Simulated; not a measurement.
Spinel LiMn2O4 was calculated with PBEsol-D3(BJ) (plane waves, PAW).

Run with plane-wave cutoff 520 eV, 12×12×12 k mesh, Fermi–Dirac smearing 0.05 eV, spin-polarised with parallel moments (low-spin Mn, 10 μB per cell), scalar-relativistic PAW data made under PBE.

Cell (relaxed at this level):

```yaml
crystal:
  lattice:
    - [0.00000, 4.00027, 4.00027]
    - [4.00027, 0.00000, 4.00027]
    - [4.00027, 4.00027, 0.00000]
  atoms:
    - { symbol: Li, position: [0.00000, 0.00000, 0.00000] }
    - { symbol: Li, position: [0.25000, 0.25000, 0.25000] }
    - { symbol: Mn, position: [0.62500, 0.12500, 0.62500], spin: 4.0 }
    - { symbol: Mn, position: [0.12500, 0.62500, 0.62500], spin: 4.0 }
    - { symbol: Mn, position: [0.62500, 0.62500, 0.12500], spin: 4.0 }
    - { symbol: Mn, position: [0.62500, 0.62500, 0.62500], spin: 4.0 }
    - { symbol: O, position: [0.38714, 0.83857, 0.38714] }
    - { symbol: O, position: [0.41143, 0.86286, 0.86286] }
    - { symbol: O, position: [0.38714, 0.38714, 0.83857] }
    - { symbol: O, position: [0.86286, 0.41143, 0.86286] }
    - { symbol: O, position: [0.38714, 0.38714, 0.38714] }
    - { symbol: O, position: [0.86286, 0.86286, 0.86286] }
    - { symbol: O, position: [0.83857, 0.38714, 0.38714] }
    - { symbol: O, position: [0.86286, 0.86286, 0.41143] }
```

What does this level give for the bulk modulus and pressure derivative B′ of the bulk modulus?


- bulk modulus: 161 GPa
- pressure derivative B′ of the bulk modulus: 4.2

Note: the magnetic order was assumed, not searched for or taken from measurement; the formula asks for a mixed valence, which symmetry can spread over equal sites; charge order can open a gap; the relaxation could not lower the start's symmetry, so the cell can be a saddle point above a distorted one; the volume lies 9 % below that of the published cell; functionals without U or exact exchange can leave correlated insulators metallic, so the missing gap need not be real.

Spins in the cell block are starting values; the run ended in a low-spin state with about 2.1 μB on each Mn. Real LiMn2O4 has high-spin Mn, which takes up more room, so the bulk modulus and B′ here belong to the low-spin state and not to the real material.

Computed values are for the static lattice.

Computing time: around 50 core-minutes (rough).

The program is an electronic-structure code.
